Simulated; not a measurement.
A periodic model of amorphous Si64:

```
CELL_PARAMETERS angstrom
     10.82652     0.00000     0.00000
      0.00000    10.82652     0.00000
      0.00000     0.00000    10.82652
ATOMIC_POSITIONS crystal
  Si 0.01177 0.01614 0.38236
  Si 0.03409 0.50276 0.36333
  Si 0.44495 0.31305 0.07517
  Si 0.82898 0.45062 0.70637
  Si 0.37652 0.66161 0.12675
  Si 0.38697 0.38912 0.42965
  Si 0.48504 0.21100 0.88603
  Si 0.28362 0.90659 0.16444
  Si 0.56723 0.61064 0.69074
  Si 0.07598 0.55729 0.90898
  Si 0.53152 0.50894 0.13463
  Si 0.73493 0.06772 0.60086
  Si 0.63198 0.88543 0.00284
  Si 0.48924 0.76521 0.34622
  Si 0.18137 0.01443 0.74392
  Si 0.00712 0.69279 0.25756
  Si 0.56984 0.77407 0.54815
  Si 0.47642 0.89682 0.85689
  Si 0.54745 0.96044 0.65284
  Si 0.87493 0.99666 0.20205
  Si 0.30659 0.62844 0.34660
  Si 0.53525 0.14959 0.19853
  Si 0.63670 0.40571 0.62147
  Si 0.73773 0.57106 0.12015
  Si 0.81874 0.12705 0.78935
  Si 0.05853 0.66785 0.71239
  Si 0.16133 0.84341 0.99786
  Si 0.50227 0.20062 0.40381
  Si 0.29216 0.52919 0.56956
  Si 0.74372 0.17232 0.13508
  Si 0.07794 0.51058 0.57182
  Si 0.39840 0.04153 0.51614
  Si 0.19439 0.35928 0.32240
  Si 0.02126 0.01185 0.03803
  Si 0.30991 0.83640 0.46916
  Si 0.50100 0.92198 0.18153
  Si 0.38750 0.51435 0.76654
  Si 0.31199 0.76142 0.85534
  Si 0.98733 0.31949 0.60590
  Si 0.90667 0.81841 0.71794
  Si 0.33244 0.05638 0.89983
  Si 0.97889 0.99240 0.82976
  Si 0.76433 0.75052 0.45845
  Si 0.94370 0.29848 0.81480
  Si 0.10852 0.20537 0.45986
  Si 0.14612 0.85212 0.32533
  Si 0.76713 0.65720 0.76713
  Si 0.22153 0.80798 0.66841
  Si 0.53302 0.53602 0.34721
  Si 0.79930 0.76359 0.24717
  Si 0.72859 0.53414 0.45823
  Si 0.21560 0.09711 0.08188
  Si 0.43210 0.30948 0.69261
  Si 0.78487 0.71978 0.97379
  Si 0.84309 0.37232 0.13577
  Si 0.22455 0.31124 0.11222
  Si 0.67334 0.09832 0.94516
  Si 0.70239 0.24857 0.47855
  Si 0.28577 0.56632 0.94909
  Si 0.02972 0.36435 0.00480
  Si 0.84749 0.38289 0.35582
  Si 0.25836 0.17238 0.61515
  Si 0.88072 0.91991 0.53040
  Si 0.00073 0.70864 0.04074
```

Calculation: PBE, scalar-relativistic without spin-orbit coupling (plane waves to 420 eV, PAW). Neutral PBE cell, which sets pressure and energy: sampling: a 2×2×2 Γ-centred mesh; Fermi-Dirac width 0.05 eV; no spin polarisation.

A CHGNet melt-quench gave the starting glass, which DFT then relaxed. It is the lowest in DFT energy of 2 quenches. It is a model cell: composition and starting density were chosen by hand, and all elements were melted together. No dispersion term was used. The quench was far faster than any real one, so the model tends to hold more defects than a real film. One small periodic cell is one sample of the glass; other quenches scatter about these values. The volume was held where the preparation left it.

Problem. Give the pressure, the energy against reference phases and the spacing of the highest filled and lowest empty levels.

Solution. 
```json
{
  "Pressure on a 2×2×2 Γ-centred mesh": "0.40 GPa",
  "Largest force and stress component on that mesh (the relaxation ran on one k-point at (1/4, 1/4, 1/4))": "0.18 eV/Å and 2.0 GPa",
  "Energy relative to silicon (lowest mix at this level among the phases computed, not always the ambient ones)": "0.312 eV/atom",
  "Gap on a 2×2×2 Γ-centred mesh (PBE)": "within the smearing (under twice its width)"
}
```

Problem. At PBE and the zone centre, how localised are the states just below and above the Fermi level (participation number: the atoms over which a state spreads)?

Solution. The highest filled state is spread over 41.5 atoms' worth, largest on Si27, with weights by element (charge in smoothed Voronoi cells) Si 1.00. The lowest empty state is spread over 40.1 atoms' worth, largest on Si21, with weights by element (charge in smoothed Voronoi cells) Si 1.00.

On the 2×2×2 mesh the levels at the Fermi energy are partly filled, while a run at the zone centre alone has a gap of 0.39 eV. A closed spacing in one fast-quenched cell at PBE doesn't show the material to be a metal.

Bonds are counted up to Si-Si 2.72 Å.

A PBE run started with 1 μB on atoms that lack a bond or may hold spare charge lost its moments; other starts weren't tried.
